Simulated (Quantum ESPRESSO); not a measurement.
Quantum ESPRESSO run on Cu₃Au (Pm-3m, 4 atoms in the cell): self-consistent single point.

Method of the run: PBE, PSlibrary PAW (PBE) pseudopotentials (plane waves; Quantum ESPRESSO).

```yaml
crystal:
  lattice:
    - [3.65844, 0.00000, 0.00000]
    - [0.00000, 3.65844, 0.00000]
    - [0.00000, 0.00000, 3.65844]
  atoms:
    - { symbol: Cu, position: [0.00000, 0.50000, 0.50000] }
    - { symbol: Cu, position: [0.50000, 0.00000, 0.50000] }
    - { symbol: Cu, position: [0.50000, 0.50000, 0.00000] }
    - { symbol: Au, position: [0.00000, 0.00000, 0.00000] }
```

Reference input (self-consistent single point, DFT, PBE, plane waves, PSlibrary PAW (PBE) pseudopotentials): ecutwfc = 50 Ry; ecutrho = 450 Ry; occupations = smearing; smearing = gauss; degauss = 0.0073499 Ry; potentials = {Cu: Cu.pbe-dn-kjpaw_psl.1.0.0.UPF, Au: Au.pbe-n-kjpaw_psl.1.0.0.UPF}; K_POINTS = automatic 12 12 12 0 0 0; conv_thr = 1e-10 Ry; mixing_beta = 0.7. This run's input differs from it in these lines:

```diff
@@ -17,2 +17,3 @@
    degauss = 0.0073499,
+   nbnd = 22,
 /
```

Output, abridged:

```
     Self-consistent Calculation

     iteration #  1     ecut=    50.00 Ry     beta= 0.70

     Threshold (ethr) on eigenvalues was too large:
     Diagonalizing with lowered threshold

     total energy              =   -1414.23343518 Ry
     estimated scf accuracy    <       0.32119492 Ry

     iteration #  2     ecut=    50.00 Ry     beta= 0.70

     total energy              =   -1414.32795784 Ry
     estimated scf accuracy    <       0.40238711 Ry

     iteration #  3     ecut=    50.00 Ry     beta= 0.70

     total energy              =   -1414.38895816 Ry
     estimated scf accuracy    <       0.04206267 Ry

   [... 13 blocks of this kind left out ...]

     iteration # 17     ecut=    50.00 Ry     beta= 0.70
     c_bands:  1 eigenvalues not converged

     total energy              =   -1414.40508967 Ry
     estimated scf accuracy    <          1.8E-10 Ry

     iteration # 18     ecut=    50.00 Ry     beta= 0.70
     End of self-consistent calculation

     the Fermi energy is    17.0071 ev

!    total energy              =   -1414.40508967 Ry
     estimated scf accuracy    <          1.6E-11 Ry
     smearing contrib. (-TS)   =      -0.00000000 Ry
     internal energy E=F+TS    =   -1414.40508967 Ry

     convergence has been achieved in  18 iterations

     Forces acting on atoms (cartesian axes, Ry/au):

     atom    1 type  1   force =     0.00000000    0.00000000    0.00000000
   [... zero for the other atoms too ...]

     Total force =     0.000000     Total SCF correction =     0.000000

          total   stress  (Ry/bohr**3)                   (kbar)     P=      177.45
   0.00120625   0.00000000   0.00000000          177.45        0.00        0.00
   0.00000000   0.00120625   0.00000000            0.00      177.45        0.00
   0.00000000   0.00000000   0.00120625            0.00        0.00      177.45

   JOB DONE.
```

The run converged in 18 iterations. Against the reference run the free energy rises by 44.9 meV/atom and the pressure goes from 17.56 to 17.74 GPa. These shifts are an artefact of too few bands: 22 bands hold exactly the 44 electrons, so every band is forced full at every k-point, and this metal can't form its Fermi surface. The printed Fermi energy (17.01 eV, against 15.27 eV in the reference run with 26 bands) is therefore meaningless, though the run converges without a warning about it.

The starting cell comes from a database of computed structures (which also holds hypothetical and non-ambient phases and stackings), without a prior relaxation at this level. Its lattice was rescaled by a random factor within 2.5 % of one. Spin-orbit coupling is off. Spin polarisation is off. With a pressure of about 18 GPa the cell is away from its equilibrium volume at this level.

Cost on one core of a shared machine: roughly 80 s.
